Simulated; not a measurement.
Checking a run of the unnamed code on Sr2Y (Fd-3m, 6 atoms in the cell). The aim is a self-consistent single point with DFT, PBE, plane waves, default PAW files.

Cell that was meant: a = 7.5235 Å, b = 7.5235 Å, c = 7.5235 Å, α = 60.00°, β = 60.00°, γ = 60.00°.

Part of the input:

Unnamed-code input:
```yaml
  ecutwfc: 420.0
kpoints:
  mp_grid:
    grid: [2, 2, 2]
hamiltonian:
  xc: pbe
  pseudopotentials:
[...]
scf:
  occupations:
    method: fermi_dirac
    width: 0.001
output:
  forces: true
  eigenvalues: true
```

Log, with long lists cut:

```
WARN dft: RAYON_NUM_THREADS=1 ignored (pool sized by the plan → 1); use --threads N
Pseudopotentials: kind: paw
   [... lines left out ...]
Symmetry: 48 space group operations
Space group: Fd-3m (ITA 227), of the structure as read, at distance tolerance 6.7e-5 Å
k-points: 3 of 8
Initial density: superposition of atomic densities (neutral atoms: chi_scale 0, normalization atom), corrected by the library's trained network
Initial wavefunctions: pseudopotential atomic-orbital guess
Eigensolver: davidson
Functional: x = pbe(κ = 0.804, μ = 0.2195149727645171), c = pbe(β = 0.06672455060314922)
SCF iter   1: F=—  HF=-21870.962419 eV  |F-HF|=—  |Δ(HF+E_count)|=         —  Δρ=6.70e-3  dr2=4.77e-1  ethr=1.77e-3  ⟨swp⟩=11.3  Hψ=579  notcnv=0
all-band conjugate gradients solve this SCF's bands
preconditioner: auto → Resta (q_TF=auto, 2.097 Å⁻¹)
SCF iter   2: F=—  HF=-21870.904232 eV  |F-HF|=—  |Δ(HF+E_count)|=   5.82e-2  Δρ=4.35e-3  dr2=1.85e-1  ethr=7.70e-4  ⟨swp⟩=1.0  Hψ=138  notcnv=0
   [... lines left out ...]
SCF iter  16: F=—  HF=-21870.874216 eV  |F-HF|=—  |Δ(HF+E_count)|=   5.24e-9  Δρ=1.65e-5  dr2=3.74e-6  ethr=6.48e-9  ⟨swp⟩=1.0  Hψ=112  notcnv=0  defer=2
SCF iter  17: F=—  HF=-21870.874216 eV  |F-HF|=—  |Δ(HF+E_count)|=   2.65e-8  Δρ=5.48e-6  dr2=4.14e-7  ethr=6.03e-9  ⟨swp⟩=1.0  Hψ=112  notcnv=0  defer=2
SCF iter  18: F=-21870.874216 eV  HF=-21870.874216 eV  |F-HF|=5.49e-8  |Δ(HF+E_count)|=  9.60e-10  Δρ=2.17e-6  dr2=6.65e-8  ethr=1.61e-10  ⟨swp⟩=8.0  Hψ=304  notcnv=0
SCF 1 converged in 18 iterations: F = -21870.874216 eV  dr2 = 6.65e-8
Free energy (F): -21870.874216 eV
Internal energy: -21870.873278 eV  (E = F + TS)
E sigma→0 (E₀):  -21870.873747 eV
Entropy (-TS):   -0.000938 eV (-0.156 meV/atom)
Fermi energy:    5.651403 eV
--- Forces (eV/Å), atoms counted from 1 ---
  atom   1  Sr    -0.00000000     0.00000000    -0.00000000
   [... zero for the other atoms too ...]
--- Stress (GPa, compression-positive) ---
       -1.504329       0.000000      -0.000000
       -0.000000      -1.504329       0.000000
       -0.000000      -0.000000      -1.504329
  P = ⅓ Tr σ = -1.5043 GPa (-15.043 kbar)
  The stress holds the Pulay correction. Without it, at fixed plane waves, as pw.x and ABINIT print it: P = -1.5069 GPa
```

Question: Is anything amiss in this input, and did it matter?

Answer: The run is not sound. The fault is a very narrow smearing on a coarse mesh in a metal. With few k-points and almost sharp occupations, levels near the Fermi level switch between full and empty, and the Fermi surface is badly sampled. To fix it, use a denser mesh with a moderate width. The run converged in 18 iterations without an error; against the sound input the free energy goes up by 98.7 meV/atom and the pressure goes from -1.21 to -1.50 GPa. Most of the change in free energy is the smearing's own entropy term −TS, which is -0.50 eV per cell at the width of 0.1 eV and only -0.001 eV at 0.001 eV, so it does not measure the error of the coarse mesh.

An input that runs soundly differs in these lines (not the only fix; some lines may just follow from the change or write a value another way):
```diff
-    grid: [2, 2, 2]
+    grid: [6, 6, 6]
-    width: 0.001
+    width: 0.1
```

With that input, the run converged in 7 iterations: free energy E − TS (on the zero of these files) -21871.4661 eV; Fermi level (on the code's own zero) 5.60 eV; pressure -1.21 GPa (DFT, PBE, plane waves, default PAW files).

On the sound input: the starting cell was generated: these elements placed on a structure prototype, without a prior relaxation; it need not be a known phase or ordering of this composition. Its lattice was rescaled by a random factor within 2.5 % of one. The unnamed code's pressure includes its estimate of the finite-basis (Pulay) stress.
